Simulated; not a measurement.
On GaP-zb (001, P face) the hole barrier is 0.78 eV under Mg (001) and 1.11 eV under Ir (001).

Plane-wave PAW runs of the program at PBE, 420 eV, without spin–orbit coupling and spin-polarised for magnetic metals alone: periodic stacks cut from bulk faces, the metal strained to the host, one local minimum each, barriers from the potential line-up.

Question: By thermionic emission alone, how do the saturation currents of the two p-type contacts compare at 300 K (kT = 25.85 meV)?

Answer: J0 = A* T² exp(−φ/kT) with one A* for the host, so the ratio is exp[(1.11 − 0.78) / 0.02585] = exp(12.8), about 10^5.5 in favour of Mg. An error of 0.1 eV in either barrier moves this by a factor of about 50, and tunnelling and image lowering are left out.
